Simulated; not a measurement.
Unnamed-code run on HfO₂ (P2_1/c, 12 atoms in the cell): self-consistent single point

Method of the run: PBEsol, PAW files made with PBE (plane waves; the unnamed code).

The input file:

Unnamed-code input:
```yaml
# HfO2
crystal:
  lattice:
    - [5.01776700, 0.00000000, 0.00000000]
    - [0.00000000, 5.07338000, 0.00000000]
    - [-0.86302400, 0.00000000, 5.12491000]
  atoms:
    - { symbol: Hf, position: [0.27614000, 0.45806000, 0.70791000] }
    - { symbol: Hf, position: [0.72386000, 0.54194000, 0.29209000] }
    - { symbol: Hf, position: [0.72386000, 0.95806000, 0.79209000] }
    - { symbol: Hf, position: [0.27614000, 0.04194000, 0.20791000] }
    - { symbol: O, position: [0.44800000, 0.74253000, 0.97858000] }
    - { symbol: O, position: [0.55200000, 0.25747000, 0.02142000] }
    - { symbol: O, position: [0.55200000, 0.24253000, 0.52142000] }
    - { symbol: O, position: [0.44800000, 0.75747000, 0.47858000] }
    - { symbol: O, position: [0.06836000, 0.33076000, 0.34625000] }
    - { symbol: O, position: [0.93164000, 0.66924000, 0.65375000] }
    - { symbol: O, position: [0.93164000, 0.83076000, 0.15375000] }
    - { symbol: O, position: [0.06836000, 0.16924000, 0.84625000] }
kpoints:
  mp_grid:
    grid: [3, 3, 3]
hamiltonian:
  xc: pbesol
  pseudopotentials:
    paw: { folder: ./paw }
    kind: paw
scf:
  occupations:
    method: fixed
output:
  forces: true
  eigenvalues: true
  stress: true
```

Output (repeated stretches shortened):

```
WARN basis.ecutwfc = 420 eV, the default
WARN dft: RAYON_NUM_THREADS=1 ignored (pool sized by the plan → 1); use --threads N
Pseudopotentials: kind: paw
Pseudopotential: Hf, paw, valence charge 26
Pseudopotential: O, paw, valence charge 6
Crystal: 12 atoms, lattice volume = 130.465 Å³
Basis set: ecut = 420 eV, 2549 PW (Γ), exchange–correlation on 72×72×72 points (8 copies of the dense FFT grid, shifted against one another)
Bands: 92, of which v1, the nominal top of the filled ones, is band 76 counted from 1 (75 counted from 0)
Symmetry: 4 space group operations
Space group: P21/c (ITA 14), of the structure as read, at distance tolerance 5.1e-5 Å
k-points: 10 of 27
PAW frozen core: Hf, regenerated for the run's functional, and the local potential with it
PAW frozen core: O, regenerated for the run's functional, and the local potential with it
Initial density: superposition of atomic densities (chi_scale 0.1, normalization cell, long waves kept (reshape's long-wave potential 0.02 eV rms))
Initial wavefunctions: pseudopotential atomic-orbital guess
Eigensolver: davidson
Functional: x = pbesol(κ = 0.804, μ = 0.12345679012345678), c = pbesol(β = 0.046)
SCF iter   1: F=—  HF=-66907.074888 eV  |F-HF|=—  |Δ(HF+E_count)|=         —  Δρ=9.36e-2  dr2=9.58e0  ethr=3.10e-3  ⟨swp⟩=4.8  Hψ=2642  notcnv=0  defer=128
all-band conjugate gradients solve this SCF's bands
preconditioner: auto → Resta (q_TF=auto, 2.799 Å⁻¹)
SCF iter   2: F=—  HF=-66904.837080 eV  |F-HF|=—  |Δ(HF+E_count)|=    2.24e0  Δρ=4.36e-2  dr2=2.39e0  ethr=3.10e-3  ⟨swp⟩=2.2  Hψ=1844  notcnv=0  defer=103
SCF iter   3: F=—  HF=-66904.159176 eV  |F-HF|=—  |Δ(HF+E_count)|=   6.78e-1  Δρ=2.29e-2  dr2=6.77e-1  ethr=1.58e-3  ⟨swp⟩=2.0  Hψ=1451  notcnv=0  defer=138
SCF iter   4: F=—  HF=-66903.922780 eV  |F-HF|=—  |Δ(HF+E_count)|=   2.36e-1  Δρ=8.28e-3  dr2=6.90e-2  ethr=4.45e-4  ⟨swp⟩=2.7  Hψ=1623  notcnv=0  defer=137
SCF iter   5: F=—  HF=-66903.955941 eV  |F-HF|=—  |Δ(HF+E_count)|=   3.32e-2  Δρ=4.03e-3  dr2=2.23e-2  ethr=4.54e-5  ⟨swp⟩=2.0  Hψ=1539  notcnv=0  defer=140
SCF iter   6: F=—  HF=-66903.947435 eV  |F-HF|=—  |Δ(HF+E_count)|=   8.51e-3  Δρ=8.73e-4  dr2=9.61e-4  ethr=1.47e-5  ⟨swp⟩=2.0  Hψ=1609  notcnv=0  defer=140
SCF iter   7: F=—  HF=-66903.949103 eV  |F-HF|=—  |Δ(HF+E_count)|=   1.67e-3  Δρ=5.01e-4  dr2=2.98e-4  ethr=6.32e-7  ⟨swp⟩=2.0  Hψ=1609  notcnv=0  defer=140
SCF iter   8: F=—  HF=-66903.949189 eV  |F-HF|=—  |Δ(HF+E_count)|=   8.65e-5  Δρ=2.58e-4  dr2=6.41e-5  ethr=1.96e-7  ⟨swp⟩=2.0  Hψ=1591  notcnv=0  defer=92
SCF iter   9: F=—  HF=-66903.949198 eV  |F-HF|=—  |Δ(HF+E_count)|=   9.07e-6  Δρ=6.74e-5  dr2=5.38e-6  ethr=4.22e-8  ⟨swp⟩=2.0  Hψ=1476  notcnv=0  defer=91
SCF iter  10: F=—  HF=-66903.949201 eV  |F-HF|=—  |Δ(HF+E_count)|=   2.71e-6  Δρ=1.27e-5  dr2=2.17e-7  ethr=3.54e-9  ⟨swp⟩=2.2  Hψ=1444  notcnv=0  defer=91
SCF iter  11: F=-66903.949201 eV  HF=-66903.949201 eV  |F-HF|=9.01e-9  |Δ(HF+E_count)|=   1.69e-7  Δρ=3.54e-6  dr2=1.68e-8  ethr=6.58e-11  ⟨swp⟩=13.5  Hψ=5241  notcnv=0
SCF 1 converged in 11 iterations: F = -66903.949201 eV  dr2 = 1.68e-8
SCF converged after 11 iterations
Free energy (F): -66903.949201 eV
Harris-Foulkes:  -66903.949201 eV  (|F-HF|=9.01e-9)
Internal energy: -66903.949201 eV  (E = F + TS)
E sigma→0 (E₀):  -66903.949201 eV
Fermi energy:    13.857817 eV
--- Per-component energies (eV) ---
  E_band       = -4.877027
  E_kinetic    = 2991.738927
  E_local      = -28922.986704  (includes V_loc(G=0)·N_el)
  E_nonlocal   = 710.210956
  E_hartree    = 13797.460883
  E_xc         = -1629.207001
  E_vxc        = -1751.525915  (∫ρ·V_xc dr)
  E_paw        = -31580.339701  (= ΣΔE_a)
  E_vpaw       = -627.242634  (= ΣTr[D̂ρ^β])
  E_aug_tail   = 0.006598  (compensation charges beyond the density's cutoff)
  E_ewald      = -22276.119688
  E_core_change = 5.286528  (= ΣΔE_core)
  E_smearing   = -0.000000  (= −TS)
  E_closure    = 0.000000  (closes the sum)
  Σ components = -66903.949201   (vs F -66903.949201, Δ=0.00e0)
--- Forces (eV/Å), atoms counted from 1 ---
  atom   1  Hf     0.44524365     0.06049082     0.22850987
  atom   2  Hf    -0.44524365    -0.06049082    -0.22850987
  atom   3  Hf    -0.44524365     0.06049082    -0.22850987
  atom   4  Hf     0.44524365    -0.06049082     0.22850987
  atom   5  O     -0.21403976     0.02528373     0.08099166
  atom   6  O      0.21403976    -0.02528373    -0.08099166
  atom   7  O      0.21403976     0.02528373    -0.08099166
  atom   8  O     -0.21403976    -0.02528373     0.08099166
  atom   9  O     -0.06148189     0.01516526    -0.16288663
  atom  10  O      0.06148189    -0.01516526     0.16288663
  atom  11  O      0.06148189     0.01516526     0.16288663
  atom  12  O     -0.06148189    -0.01516526    -0.16288663
  max |Σ_I F_I| component: 1.18e-16 eV/Å
--- Stress (GPa, compression-positive) ---
       14.805850       0.000000       0.705508
        0.000000      15.104294       0.000000
        0.705507       0.000000      13.841769
  P = ⅓ Tr σ = 14.5840 GPa (145.840 kbar)
  The stress holds the Pulay correction. Without it, at fixed plane waves, as pw.x and ABINIT print it: P = 14.0015 GPa
--- Band table (eV; the first three rows and the last of 10) ---
  k-point 0: bands = ["-46.1055", "-46.0775", "-46.0731", "-46.0721", "-15.3999", "-15.3517", "-15.3325", "-15.0545", "-14.9821", "-14.9398", "-14.8896", "-14.8534", "-14.8185", "-14.7899", "-14.7434", "-14.6689", "-4.4675", "-2.9985", "-2.8001", [...]
  k-point 1: bands = ["-46.0982", "-46.0837", "-46.0732", "-46.0731", "-15.3124", "-15.2654", "-15.2200", "-15.1332", "-15.0990", "-14.9290", "-14.8760", "-14.8699", "-14.8298", "-14.7926", "-14.7748", "-14.7630", "-3.9827", "-3.0199", "-2.8741", [...]
  k-point 2: bands = ["-46.0995", "-46.0865", "-46.0713", "-46.0709", "-15.3197", "-15.2903", "-15.2086", "-15.0843", "-15.0620", "-14.9622", "-14.9327", "-14.8996", "-14.8418", "-14.8282", "-14.7510", "-14.6885", "-3.9584", "-3.0266", "-2.7342", [...]
  k-point 9: bands = ["-46.0927", "-46.0847", "-46.0762", "-46.0746", "-15.3696", "-15.3284", "-15.2921", "-15.1983", "-15.0069", "-14.9137", "-14.8752", "-14.8514", "-14.8098", "-14.7742", "-14.7439", "-14.6994", "-3.6898", "-3.2444", "-3.0105", [...]
```

The run converged in 11 iterations.

The starting cell comes from a database of computed structures (which also holds hypothetical and non-ambient phases and stackings), without a prior relaxation at this level. Its lattice was rescaled by a random factor within 2.5 % of one. Spin-orbit coupling is off. With a pressure of about 15 GPa the cell is away from its equilibrium volume at this level. The unnamed code's pressure includes its estimate of the finite-basis (Pulay) stress. Without the estimate this run gives 14.00 GPa. Another mesh or the band path of this cell gives a smaller band gap than the levels on this 3×3×3 mesh do, so a gap read from this run's band table is not converged in the mesh.
